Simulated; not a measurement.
**By hand: energy of the reaction between neutral defects in AlN (wurtzite, P6₃mc)**

Subject: the energy of the reaction between neutral defects in AlN (wurtzite, P6₃mc). Reaction: cell B + 1/2 N2 (gas) → cell A. Negative: the products are lower in energy.

A: a supercell of 72 sites of AlN (wurtzite, P6₃mc) with Mn off the lattice sites (3 N at 2.05 Å and 6 Al at 2.29–2.32 Å); an odd number of electrons; spin state with PBE: net moment 3.0 μB a cell.

B: a supercell of 72 sites of AlN (wurtzite, P6₃mc) with one empty Al site amid 4 N; one empty N site amid 4 Al; Al off the lattice sites (4 N at 1.87–1.92 Å and 1 Mn at 2.19 Å); Mn off the lattice sites (4 Al at 2.19–2.31 Å and 3 N at 2.57 Å); the closest two of these centres are 0.8 Å apart, the farthest 3.0 Å; taken together, this is one Mn in place of one N, with the Mn and a neighbouring Al shifted off their sites, not four separate defects; spin state with PBE: net moment 2.0 μB a cell.

The program with PAW potentials; structures come from PBE relaxations, nuclei static, no net charge. The program runs with its default PAW set. Other levels take these structures. The lattices are those relaxed with PBE, so at other levels the solids can be strained, which adds to the spread. Larger cells are relaxed from a start prepared with the learned potential CHGNet, on a coarser mesh till forces fall under 0.03 eV/Å, which some starts already meet. A dispersion term (D3(BJ), or D4 for r2SCAN) was computed beside these levels and is taken off wherever the name lacks it. The d electrons get no Hubbard U. No search over spin orders was made beyond those shown. Cell A has symmetry P3m1 within 0.02 Å and got no random move, so less symmetric positions, which may lie lower, weren't tried. Cell B has symmetry P3m1 within 0.02 Å and got no random move, so less symmetric positions, which may lie lower, weren't tried.

Total energies of the cells in eV, at zero smearing width. They compare only within one column; the weights balance every element.

```tsv
cell	atoms	weight	r2SCAN	LDA
A: AlN:Mn_i	73	+1	-37321.48714	-35868.14772
B: AlN:Al_i + Mn_i + V_Al + V_N	72	−1	-36933.52227	-35491.28368
N2 (gas)	2	−1/2	-769.61785	-747.14618
```

r2SCAN: (-37321.48714) − (-36933.52227) − 1/2 × (-769.61785) = -3.156 eV.

LDA: (-35868.14772) − (-35491.28368) − 1/2 × (-747.14618) = -3.291 eV.

What follows from the r2SCAN value: Per mole of the reaction as written, -3.156 eV × 96.485 = -304.5 kJ.
